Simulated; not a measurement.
Base system: BP in the zinc blende structure (space group F-43m, No. 216).

```
BP
1.0
    0.00000     2.27418     2.27418
    2.27418     0.00000     2.27418
    2.27418     2.27418     0.00000
B P
1 1
Cartesian
  0.00000   0.00000   0.00000
  1.13709   1.13709   1.13709
```

Cartesian axes are those of the cell as printed.

Level of theory: DFT with PBE, PAW potentials and a 420 eV plane-wave cutoff, without spin-orbit coupling.

Before the change:

```
Item        Result
--------  --------
Pressure  0.01 GPa
```

It is then changed as follows: biaxial strain +2.50 %, plane normal [111], relaxed out of plane (Cartesian); in-plane vectors clamped, the third vector and the atoms free.

**Question.** Estimate the effect on the pressure, out-of-plane strain and energy relative to the base.

**Answer.** The pressure (mean of the normal stresses, compression positive) falls by 6.58 GPa to -6.57 GPa; the out-of-plane strain comes out as -0.45 %; the energy grows by 19 meV/atom.

Stability against distortions was not tested.
